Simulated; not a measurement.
Rock-salt CsH

Computed with PBE-D4 (plane waves, PAW).

Run with plane-wave cutoff 500 eV, scalar-relativistic PAW data made under PBE.

Cell (relaxed at this level):

```
CELL_PARAMETERS angstrom
      0.00000     3.13132     3.13132
      3.13132     0.00000     3.13132
      3.13132     3.13132     0.00000
ATOMIC_POSITIONS crystal
  Cs 0.00000 0.00000 0.00000
  H  0.50000 0.50000 0.50000
```

| Quantity | Result |
|---|---|
| equilibrium volume per atom | 30.70 Å³/atom |
| lattice parameter a | 6.263 Å |

Note: the volume lies 5 % below that of the published cell.

Spin–orbit coupling is not included.

Static lattice: no zero-point or thermal effects.

Computing time: roughly 20 core-seconds.

The program is a first-principles code.
